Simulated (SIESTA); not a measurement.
SIESTA run on Cs2SnI6 (Fm-3m, 9 atoms in the cell): self-consistent single point.

Method: GGA PBEsol, numerical atomic orbitals TZP, PseudoDojo PBEsol standard norm-conserving potentials (rewritten from UPF to PSML) in SIESTA 5.4.2.

```
CELL_PARAMETERS angstrom
      0.00000     5.81436     5.81436
      5.81436     0.00000     5.81436
      5.81436     5.81436     0.00000
ATOMIC_POSITIONS crystal
  Cs 0.25000 0.25000 0.25000
  Cs 0.75000 0.75000 0.75000
  Sn 0.00000 0.00000 0.00000
  I  0.24495 0.75505 0.75505
  I  0.75505 0.24495 0.24495
  I  0.75505 0.24495 0.75505
  I  0.24495 0.75505 0.24495
  I  0.75505 0.75505 0.24495
  I  0.24495 0.24495 0.75505
```

Reference input (self-consistent single point, DFT, GGA PBEsol, numerical atomic orbitals TZP, PseudoDojo PBEsol standard norm-conserving potentials (rewritten from UPF to PSML)): XC.functional = GGA; XC.authors = PBEsol; potentials = PseudoDojo PBEsol standard; PAO.BasisSize = TZP; PAO.EnergyShift = 0.005 Ry; MeshCutoff = 300 Ry; kgrid.MonkhorstPack = 3 3 3; OccupationFunction = FD; ElectronicTemperature = 10 meV; MaxSCFIterations = 150; SCF.Mixer.Method = Broyden; SCF.Mixer.Weight = 0.1. This run's input differs from it in these lines:

```diff
@@ -36,5 +36,5 @@
 %block kgrid.MonkhorstPack
-    3   0   0  0.0
-    0   3   0  0.0
-    0   0   3  0.0
+    6   0   0  0.0
+    0   6   0  0.0
+    0   0   6  0.0
 %endblock kgrid.MonkhorstPack
```

Output (repeated stretches shortened):

```
        iscf     Eharris(eV)        E_KS(eV)     FreeEng(eV)     dDmax    Ef(eV) dHmax(eV)
   scf:    1    -5527.773902    -5530.746423    -5530.746423  1.691593 -5.352263  7.026808
   scf:    2    -5531.807444    -5531.314007    -5531.314007  0.034397 -5.453889  5.186323
   scf:    3    -5532.055901    -5531.851695    -5531.851695  0.079187 -5.548263  1.022497
   scf:    4    -5531.995473    -5531.937422    -5531.937563  0.039639 -5.591179  0.327257
   scf:    5    -5531.939462    -5531.940111    -5531.940474  0.013451 -5.594861  0.198445
   [... 9 lines left out ...]
   scf:   15    -5531.944076    -5531.944076    -5531.944437  0.000019 -5.599149  0.000464
   scf:   16    -5531.944076    -5531.944076    -5531.944437  0.000017 -5.599147  0.000396
   scf:   17    -5531.944076    -5531.944076    -5531.944437  0.000013 -5.599148  0.000344
   scf:   18    -5531.944076    -5531.944076    -5531.944437  0.000010 -5.599150  0.000304
SCF Convergence by DM+H criterion
max |DM_out - DM_in|         :     0.0000096942
max |H_out - H_in|      (eV) :     0.0003042960
SCF cycle converged after 18 iterations

Using DM_out to compute the final energy and forces

siesta: E_KS(eV) =            -5531.9441

siesta: E_KS - E_eggbox =     -5531.9441

siesta: Atomic forces (eV/Ang):
     1   -0.000002   -0.000002   -0.000002
     2    0.000002    0.000002    0.000002
     3   -0.000000   -0.000000   -0.000000
     4   -0.357901   -0.000008   -0.000008
     5    0.357901    0.000008    0.000008
     6   -0.000008   -0.357901   -0.000008
     7    0.000008    0.357901    0.000008
     8   -0.000008   -0.000008   -0.357901
     9    0.000008    0.000008    0.357901
   Tot   -0.000000   -0.000000   -0.000000
   Max    0.357901
   Res    0.168716    sqrt( Sum f_i^2 / 3N )
   [... lines left out ...]
siesta: FreeEng =     -5531.944437
siesta: Cell volume =        393.129807 Ang**3
siesta:           3.75073056         12.40283931  kBar
   [... lines left out ...]

mulliken: Qtot =       74.000

Mulliken Atomic Populations:
Atom #   charge [q] valence [e]  Species
     1    -0.052486    9.052486  Cs
     2    -0.052486    9.052486  Cs
     3    -0.584956   14.584956  Sn
     4     0.114988    6.885012  I
     5     0.114988    6.885012  I
     6     0.114988    6.885012  I
     7     0.114988    6.885012  I
     8     0.114988    6.885012  I
     9     0.114988    6.885012  I
 Total     0.000000
```

The run converged in 18 iterations. Against the reference run the free energy drops by 1.9 meV/atom, the pressure moves little (0.41 to 0.38 GPa) and the largest force goes from 0.389 to 0.358 eV/Å.

The starting cell comes from a database of computed structures (which also holds hypothetical and non-ambient phases and stackings), without a prior relaxation at this level. Its lattice was rescaled by a random factor within 2.5 % of one. Values carry the incompleteness of an atom-centred basis. The Mulliken charges (iodine positive, Cs and Sn negative) have the wrong signs for this iodide: they depend on how overlap between diffuse orbitals is shared out, and don't show the real charge transfer. The run gives no clean gap (levels at the Fermi energy touch, overlap or are partly filled at this smearing), which alone does not show that the compound is a metal.

Cost on one core of a shared machine: roughly 80 s.
